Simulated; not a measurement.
The parent structure is Ba4Sb2O (space group I4/mmm, No. 139; a = 5.203 Å, c = 18.076 Å). Axes: x, y, z lie along a, b, c of the conventional cell.

Calculations: PBEsol (PAW, no SOC), earlier PAW set.

It is then changed as follows: an isotropic linear strain of −2.99 %; the atoms relax in the strained cell.

**Question.** Predict the stress tensor and what it implies for the stiffness.

**Answer.** Stress of the strained cell less that of the base (GPa, compression positive):
```
   4.49    0.00    0.00
   0.00    4.49    0.00
   0.00    0.00    4.02
```

Then B = −ΔP/(ΔV/V₀) with ΔV/V₀ = -0.0870 gives secant stiffness values (nonlinear terms included at this strain): B (at held cell shape, above the free-shape value) ≈ 50 GPa.

As a check, the harmonic strain energy −½ V₀ Δσ:ε is 42 meV/atom; the computed energy rise is 38 meV/atom.

Stability against distortions was not tested.
